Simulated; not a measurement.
Starting structure for the (000-1) surface of wurtzite ZnO, O-terminated, 2x2 cell from a buckled start (bottom of the slab: 2 H on 4 bottom sites).

```xyz
42
Lattice="6.5590 0.0000 0.0000 -3.2795 5.6802 0.0000 0.0000 0.0000 29.5000" Properties=species:S:1:pos:R:3 pbc="T T T"
Zn     1.6397     0.9467     9.8061
Zn     4.9192     0.9467     9.8061
Zn     0.0000     3.7868     9.8061
Zn     3.2795     3.7868     9.8061
O      0.0000     1.8934    10.4463
O      3.2795     1.8934    10.4463
O     -1.6397     4.7335    10.4463
O      1.6397     4.7335    10.4463
Zn     0.0000     1.8934    12.4530
Zn     3.2795     1.8934    12.4530
Zn    -1.6397     4.7335    12.4530
Zn     1.6397     4.7335    12.4530
O      1.6397     0.9467    13.0932
O      4.9192     0.9467    13.0932
O      0.0000     3.7868    13.0932
O      3.2795     3.7868    13.0932
Zn     1.6397     0.9467    15.0999
Zn     4.9192     0.9467    15.0999
Zn     0.0000     3.7868    15.0999
Zn     3.2795     3.7868    15.0999
O      0.0000     1.8934    15.7401
O      3.2795     1.8934    15.7401
O     -1.6397     4.7335    15.7401
O      1.6397     4.7335    15.7401
Zn     0.0000     1.8934    17.7468
Zn     3.2795     1.8934    17.7468
Zn    -1.6397     4.7335    17.7468
Zn     1.6397     4.7335    17.7468
O      1.6397     0.9467    18.3870
O      4.9192     0.9467    18.3870
O      0.0000     3.7868    18.3870
O      3.2795     3.7868    18.3870
Zn     1.6397     0.9467    20.3937
Zn     4.9192     0.9467    20.3937
Zn     0.0000     3.7868    20.3937
Zn     3.2795     3.7868    20.3937
O      0.0000     1.8934    21.0339
O      3.2795     1.8934    21.0339
O     -1.6697     4.7735    20.8839
O      1.6897     4.7635    21.2839
H      1.6397     0.9467     8.2161
H      3.2795     3.7868     8.2161
```

Calculation: PBE (plane waves to 420 eV, PAW).

Model: 42-atom slab, 13.1 Å thick at the start with caps and adatoms (thin: gaps and levels are the slab's own), 4x4x1 mesh, Fermi-Dirac 0.025 eV, dipole correction, 8 atoms held, the rest relaxed; symmetry of the start imposed; no spin (in PBE a spin-polarised start ends no clearly lower), no spin-orbit, no U. Held atoms (counted from 1): 9, 10, 11, 12, 13, 14, 15, 16.

Question: Which atoms move most when this structure relaxes, how far, and what energy is gained?

Answer: the energy falls by 1.90 eV. It is one candidate, not shown to be the stable structure of the face. Moves over a fifth of the largest (Å, atoms counted from 1):

| atom | Δx | Δy | Δz |
|---|---|---|---|
| O40 | -0.05 | -0.03 | -0.54 |
| Zn2 | -0.02 | 0.01 | 0.32 |
| Zn3 | -0.02 | 0.01 | 0.32 |
| Zn1 | 0.04 | -0.02 | -0.28 |
| Zn4 | 0.04 | -0.02 | -0.28 |
| O37 | 0.00 | 0.00 | -0.29 |
| O38 | 0.00 | 0.00 | -0.29 |
| H41 | 0.01 | -0.01 | -0.25 |
| H42 | 0.01 | -0.01 | -0.25 |
| O39 | 0.03 | -0.04 | -0.14 |

Path of the relaxation:

```tsv
step	E − E_final (eV)
1	1.904
2	0.841
3	0.099
4	0.013
5	0.001
6	0.000
7	0.000
```
